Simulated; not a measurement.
Structure of partly ordered Al30O49 on hcp Ru (0001) (periodic cell): Atoms 1 to 48 are the crystal's; the lateral cell is the crystal's, and c was relaxed. No test for moments was run.

```yaml
crystal:
  lattice:
    - [8.16420, 0.00000, 0.00000]
    - [0.00000, 9.42721, 0.00000]
    - [0.00000, 0.00000, 19.93237]
  atoms:
    - { symbol: Ru, position: [0.16356, 0.11235, 0.01428] }
    - { symbol: Ru, position: [0.99385, 0.36072, 0.01163] }
    - { symbol: Ru, position: [0.16640, 0.61425, 0.00611] }
    - { symbol: Ru, position: [0.00107, 0.85847, 0.01200] }
    - { symbol: Ru, position: [0.49764, 0.10940, 0.01360] }
    - { symbol: Ru, position: [0.32926, 0.35960, 0.01044] }
    - { symbol: Ru, position: [0.50064, 0.61636, 0.00803] }
    - { symbol: Ru, position: [0.33592, 0.86512, 0.01124] }
    - { symbol: Ru, position: [0.82945, 0.11557, 0.00844] }
    - { symbol: Ru, position: [0.66162, 0.36236, 0.00875] }
    - { symbol: Ru, position: [0.83214, 0.61063, 0.00857] }
    - { symbol: Ru, position: [0.66522, 0.86267, 0.01685] }
    - { symbol: Ru, position: [0.99791, 0.19104, 0.11555] }
    - { symbol: Ru, position: [0.16657, 0.44201, 0.11371] }
    - { symbol: Ru, position: [0.00117, 0.68885, 0.11308] }
    - { symbol: Ru, position: [0.16565, 0.93982, 0.11538] }
    - { symbol: Ru, position: [0.33396, 0.19359, 0.11614] }
    - { symbol: Ru, position: [0.49926, 0.44099, 0.11338] }
    - { symbol: Ru, position: [0.33254, 0.68895, 0.11224] }
    - { symbol: Ru, position: [0.49751, 0.94180, 0.11646] }
    - { symbol: Ru, position: [0.66913, 0.19127, 0.11382] }
    - { symbol: Ru, position: [0.83157, 0.43978, 0.11416] }
    - { symbol: Ru, position: [0.66732, 0.68705, 0.11442] }
    - { symbol: Ru, position: [0.83779, 0.94070, 0.12057] }
    - { symbol: Ru, position: [0.16841, 0.10548, 0.22450] }
    - { symbol: Ru, position: [0.00184, 0.35567, 0.22448] }
    - { symbol: Ru, position: [0.16863, 0.60471, 0.22303] }
    - { symbol: Ru, position: [0.00382, 0.85281, 0.22513] }
    - { symbol: Ru, position: [0.50320, 0.10658, 0.22480] }
    - { symbol: Ru, position: [0.33601, 0.35590, 0.22404] }
    - { symbol: Ru, position: [0.50236, 0.60306, 0.22207] }
    - { symbol: Ru, position: [0.33311, 0.85357, 0.22235] }
    - { symbol: Ru, position: [0.83778, 0.10728, 0.22558] }
    - { symbol: Ru, position: [0.66748, 0.35462, 0.22419] }
    - { symbol: Ru, position: [0.83701, 0.60353, 0.22474] }
    - { symbol: Ru, position: [0.66824, 0.85363, 0.22324] }
    - { symbol: Ru, position: [0.01130, 0.18060, 0.32984] }
    - { symbol: Ru, position: [0.17456, 0.43236, 0.32819] }
    - { symbol: Ru, position: [0.00538, 0.68542, 0.32889] }
    - { symbol: Ru, position: [0.16978, 0.93799, 0.32681] }
    - { symbol: Ru, position: [0.33787, 0.17936, 0.32633] }
    - { symbol: Ru, position: [0.50552, 0.43060, 0.33017] }
    - { symbol: Ru, position: [0.34424, 0.68568, 0.32436] }
    - { symbol: Ru, position: [0.50344, 0.93617, 0.32522] }
    - { symbol: Ru, position: [0.66998, 0.17839, 0.32693] }
    - { symbol: Ru, position: [0.83265, 0.43148, 0.32824] }
    - { symbol: Ru, position: [0.67168, 0.68529, 0.32501] }
    - { symbol: Ru, position: [0.83429, 0.93508, 0.32745] }
    - { symbol: Al, position: [0.51642, 0.79998, 0.72706] }
    - { symbol: Al, position: [0.31165, 0.74362, 0.85969] }
    - { symbol: Al, position: [0.80228, 0.48929, 0.58504] }
    - { symbol: Al, position: [0.81696, 0.61777, 0.72011] }
    - { symbol: Al, position: [0.89834, 0.32827, 0.73964] }
    - { symbol: Al, position: [0.64100, 0.01389, 0.51912] }
    - { symbol: Al, position: [0.30790, 0.39676, 0.73734] }
    - { symbol: Al, position: [0.19723, 0.48733, 0.58396] }
    - { symbol: Al, position: [0.96897, 0.87246, 0.78127] }
    - { symbol: Al, position: [0.63097, 0.53742, 0.83471] }
    - { symbol: Al, position: [0.31475, 0.26620, 0.47208] }
    - { symbol: Al, position: [0.83283, 0.18680, 0.62586] }
    - { symbol: Al, position: [0.01354, 0.03470, 0.49537] }
    - { symbol: Al, position: [0.93733, 0.88910, 0.62581] }
    - { symbol: Al, position: [0.47554, 0.28282, 0.85486] }
    - { symbol: Al, position: [0.64855, 0.76914, 0.58290] }
    - { symbol: Al, position: [0.50691, 0.11428, 0.67021] }
    - { symbol: Al, position: [0.48368, 0.57696, 0.48524] }
    - { symbol: Al, position: [0.70633, 0.79798, 0.89148] }
    - { symbol: Al, position: [0.19310, 0.18465, 0.62710] }
    - { symbol: Al, position: [0.99770, 0.54043, 0.85271] }
    - { symbol: Al, position: [0.68476, 0.27883, 0.47549] }
    - { symbol: Al, position: [0.21169, 0.73567, 0.46647] }
    - { symbol: Al, position: [0.73329, 0.06701, 0.77492] }
    - { symbol: Al, position: [0.25210, 0.02269, 0.86562] }
    - { symbol: Al, position: [0.13858, 0.27603, 0.86001] }
    - { symbol: Al, position: [0.80347, 0.25057, 0.88668] }
    - { symbol: Al, position: [0.00213, 0.49089, 0.45816] }
    - { symbol: Al, position: [0.19073, 0.69152, 0.70417] }
    - { symbol: Al, position: [0.31962, 0.86913, 0.58506] }
    - { symbol: O, position: [0.18894, 0.41453, 0.43253] }
    - { symbol: O, position: [0.71972, 0.21095, 0.70973] }
    - { symbol: O, position: [0.82738, 0.47507, 0.79497] }
    - { symbol: O, position: [0.82742, 0.93483, 0.94748] }
    - { symbol: O, position: [0.64518, 0.38923, 0.90019] }
    - { symbol: O, position: [0.30690, 0.17291, 0.81805] }
    - { symbol: O, position: [0.91081, 0.97094, 0.70995] }
    - { symbol: O, position: [0.33765, 0.72870, 0.76713] }
    - { symbol: O, position: [0.54874, 0.98429, 0.73563] }
    - { symbol: O, position: [0.64991, 0.59554, 0.54313] }
    - { symbol: O, position: [0.36133, 0.25653, 0.68411] }
    - { symbol: O, position: [0.14920, 0.14158, 0.44201] }
    - { symbol: O, position: [0.02083, 0.26002, 0.67078] }
    - { symbol: O, position: [0.02547, 0.67080, 0.43363] }
    - { symbol: O, position: [0.00555, 0.68910, 0.75581] }
    - { symbol: O, position: [0.65732, 0.07412, 0.60617] }
    - { symbol: O, position: [0.16989, 0.89161, 0.51002] }
    - { symbol: O, position: [0.64750, 0.67654, 0.76566] }
    - { symbol: O, position: [0.14428, 0.88748, 0.82823] }
    - { symbol: O, position: [0.50572, 0.15515, 0.48309] }
    - { symbol: O, position: [0.50299, 0.40376, 0.45246] }
    - { symbol: O, position: [0.13858, 0.80300, 0.63631] }
    - { symbol: O, position: [0.83196, 0.64202, 0.89502] }
    - { symbol: O, position: [0.82655, 0.46569, 0.67139] }
    - { symbol: O, position: [0.63267, 0.15084, 0.84857] }
    - { symbol: O, position: [0.92397, 0.19699, 0.81107] }
    - { symbol: O, position: [0.46914, 0.76927, 0.64206] }
    - { symbol: O, position: [0.82602, 0.40084, 0.43298] }
    - { symbol: O, position: [0.50391, 0.86532, 0.52833] }
    - { symbol: O, position: [0.11467, 0.11878, 0.91574] }
    - { symbol: O, position: [0.12899, 0.41266, 0.79128] }
    - { symbol: O, position: [0.38467, 0.90360, 0.90617] }
    - { symbol: O, position: [0.40182, 0.69814, 0.42418] }
    - { symbol: O, position: [0.80145, 0.73407, 0.64779] }
    - { symbol: O, position: [0.16784, 0.62519, 0.89573] }
    - { symbol: O, position: [0.75849, 0.31396, 0.56115] }
    - { symbol: O, position: [0.99878, 0.51497, 0.54859] }
    - { symbol: O, position: [0.47675, 0.42491, 0.79248] }
    - { symbol: O, position: [0.52078, 0.67249, 0.88529] }
    - { symbol: O, position: [0.80707, 0.10139, 0.46926] }
    - { symbol: O, position: [0.24771, 0.31075, 0.55879] }
    - { symbol: O, position: [0.78266, 0.90276, 0.82353] }
    - { symbol: O, position: [0.23702, 0.52121, 0.67113] }
    - { symbol: O, position: [0.97971, 0.37619, 0.90555] }
    - { symbol: O, position: [0.00741, 0.07771, 0.58569] }
    - { symbol: O, position: [0.81694, 0.87846, 0.54555] }
    - { symbol: O, position: [0.31812, 0.34464, 0.91158] }
    - { symbol: O, position: [0.33098, 0.03854, 0.62289] }
    - { symbol: O, position: [0.30072, 0.61745, 0.53431] }
```

Level of theory: PBE, scalar-relativistic without spin-orbit coupling (plane waves to 420 eV, PAW).

The film was packed at random, melted and quenched on the CHGNet potential while the crystal's atoms were held, annealed with the faces free, and all was then relaxed with DFT. O atoms were pushed apart under 1.9 Å during the dynamics, to hinder bonds among them. The hot cell started wider than the set density and was brought back towards it in steps. It is the lowest in DFT energy of 8 quenches. It is a model cell: composition and starting density were chosen by hand. No dispersion term was used.

Bonds are counted up to Ru-Ru 3.21 Å, Ru-Al 2.94 Å, Ru-O 2.33 Å, Al-Al 2.66 Å, Al-O 2.46 Å, O-O 1.58 Å. Two cations that share two anions don't count as bonded, nor two that share one unless they lie closer than Ru-Ru 3.12 Å, Ru-Al 2.86 Å, Al-Al 2.59 Å.

### Question
Which bonds join crystal and film, and how many per nm² of interface (two interfaces a cell)?

### Answer
Ru-O: 14 (9.1 per nm²), Ru-Al: 2 (1.3 per nm²).

### Question
Give the coordination and bond lengths of the film's atoms.

### Answer

The mean coordination of Al by anions comes out as 4.77 (12 with 4, 13 with 5, 5 with 6); 2 close contacts or bonds to cations besides, the mean coordination of O is 3.20 (1 with 2, 37 with 3, 11 with 4) and the mean Al-O bond comes out as 1.868 Å (spread 0.114 Å, 143 counted). The bond angle at Al is mean 106.8°, spread 25.5°. The bond angle at O is mean 113.1°, spread 18.5°.
